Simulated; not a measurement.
# Element substitutions in As

Start from As in the A7 type structure (space group R-3m, No. 166; a = 3.761 Å, c = 10.734 Å (hexagonal axes)).

Each row replaces one element on all its sites; cell and atoms are relaxed.

All numbers come from plane-wave PAW DFT at the r2SCAN+rVV10 level (unnamed code 500 eV), no spin-orbit coupling.

| case | space group | shortest interatomic distance |
|---|---|---|
| base | R-3m (No. 166) | 2.517 Å |
| As → Si | Pm-3m (No. 221) | 2.524 Å |
| As → Rh | Pm-3m (No. 221) | 2.503 Å |
| As → Ni | Fm-3m (No. 225) | 2.451 Å |
| As → Ga | R-3m (No. 166) | 2.687 Å |

Ni was run ferromagnetic, the others without spin polarisation; other magnetic starts were not tried. Swap products start from the parent's structure and symmetry; stability was not tested. Si and Rh end up simple cubic, and Ga in a rhombohedral cell with one atom, which is no longer the A7 type despite the same space group. These three are not the elements' stable phases. Ni ends up in its usual fcc structure.
